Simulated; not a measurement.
Pressure series in Mg3Sb2

The reference is Mg$_{3}$Sb$_{2}$ (space group P-3m1, No. 164).

Mg3Sb2 is modelled in the trigonal space group P-3m1 (No. 164), Pearson symbol hP5. Cell: a = 4.5959 Å, b = 4.5959 Å, c = 7.2716 Å, α = 90.00°, β = 90.00°, γ = 120.00°. Sb on 2d is coordinated by 4 Mg at 2.847–2.956 Å and 3 Mg at 3.120 Å. Mg1 on 1a is surrounded by 6 Sb at 3.120 Å (octahedral). Mg2 on 2d has 4 Sb at 2.847–2.956 Å (tetrahedral). (Neighbours: up to the widest gap in distance over summed covalent radii, below 1.35, at either atom; cation-cation and far metal-metal contacts left out.)

Cell and atoms are relaxed at each pressure.

Computed with Kohn–Sham DFT with the PBE functional, run with PAW and 420 eV plane waves, no spin-orbit coupling.

```
pressure (GPa)  volume per atom (Å³/atom)
--------------  -------------------------
-2                                 28.081
-1                                 27.292
0                                  26.603
1.8                                25.572
4.2                                24.460
9                                  22.784
18                                 20.664
30                                      ?
45                                 17.232
```

**Question.** Fit the third-order Birch–Murnaghan form P(V) = (3B₀/2)[(V₀/V)^(7/3) − (V₀/V)^(5/3)]·[1 + (3/4)(B₀′ − 4)((V₀/V)^(2/3) − 1)] (squares taken in P) to the rows shown and predict the withheld row.

**Answer.** Least squares on the printed values gives V₀ = 26.611 Å³/atom, B₀ = 42.2 GPa, B₀′ = 4.1; this predicts 18.803 Å³/atom, and the run gives 18.810 Å³/atom, 0.007 higher.

Spin-orbit coupling, missing from the scalar runs, can matter with Sb. Load acts through the strain it causes; cell and atoms are relaxed under it. Whether these cells are dynamically stable was not tested. Competing high-pressure phases were not computed. The final runs are not spin-polarised.
